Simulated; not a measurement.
Start of a relaxation of TiS2 on TiSe2 (TiSe2 octahedral (1T); TiS2 octahedral (1T); layers strained to one cell):

```yaml
crystal:
  lattice:
    - [3.48297, 0.00000, 0.00000]
    - [-1.74149, 3.01634, 0.00000]
    - [0.00000, 0.00000, 27.06000]
  atoms:
    - { symbol: Se, position: [0.66667, 0.33333, 0.33259] }
    - { symbol: Ti, position: [0.00000, 0.00000, 0.38987] }
    - { symbol: Se, position: [0.33333, 0.66667, 0.44715] }
    - { symbol: S, position: [0.33333, 0.66667, 0.56171] }
    - { symbol: Ti, position: [0.66667, 0.33333, 0.61456] }
    - { symbol: S, position: [0.00000, 0.00000, 0.66741] }
```

Level of theory: PBE (plane waves to 420 eV, PAW). No spin–orbit coupling; the runs are not spin-polarised. Its k-point mesh 15×15×1, Fermi–Dirac width 0.05 eV. A dipole correction is on.

Without a dispersion term the force test is met over a range of spacings. Held fixed: the whole cell; free forces relaxed under 0.012 eV/Å.

Q: What does it relax into, and how much energy is released?

A: The energy falls by 0.126 eV, and the end has space group P3m1, which the start had and the run cannot lower; the largest move of an atom within the cell is 0.591 Å (S4).

```yaml
crystal:
  lattice:
    - [3.48297, 0.00000, 0.00000]
    - [-1.74149, 3.01634, 0.00000]
    - [0.00000, 0.00000, 27.06000]
  atoms:
    - { symbol: Se, position: [0.66667, 0.33333, 0.31126] }
    - { symbol: Ti, position: [0.00000, 0.00000, 0.36951] }
    - { symbol: Se, position: [0.33333, 0.66667, 0.42754] }
    - { symbol: S, position: [0.33333, 0.66667, 0.58356] }
    - { symbol: Ti, position: [0.66667, 0.33333, 0.63506] }
    - { symbol: S, position: [0.00000, 0.00000, 0.68638] }
```
